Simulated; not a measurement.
Band offsets of KNbO3 less KTaO3 at a (001) junction, both in the cubic perovskite type (KNbO3 held in this type, which need not be the stable form; untilted and non-polar, as the cell's symmetry holds it, where a distortion can lie lower) on the lattice of SrTiO3, plain interfaces, from a 4/4 superlattice relaxed at PBE. Every level ran on that geometry; hybrids on coarser meshes.

Methods: PBE (plane waves to 420 eV, PAW); HSE06 (plane waves to 420 eV, PAW). Geometries and values that name no level are of the first. No spin–orbit coupling; the runs are not spin-polarised; PBE gaps are too small against experiment. Its k-point mesh 6×6×1, Fermi–Dirac width 0.01 eV. HSE06 ran on meshes of its own (5×5×5, 4×4×1); its edges and gaps are taken over the mesh and over extra points off it, mostly where PBE has its edges.

```tsv
level	valence offset (eV)	conduction offset (eV)	alignment
PBE	+0.04	-0.60	–
HSE06 edges, PBE line-up	[?]	[?]	[?]
HSE06	[?]	[?]	–
```

Q: Fill in the missing entries.

A: 
- HSE06 edges, PBE line-up, valence offset (eV): +0.08
- HSE06 edges, PBE line-up, conduction offset (eV): -0.62
- HSE06 edges, PBE line-up, alignment: type I
- HSE06, valence offset (eV): +0.04
- HSE06, conduction offset (eV): -0.67

Against the last row, PBE's valence offset differs by 0.00 eV and its conduction offset by +0.07 eV (PBE less that row).
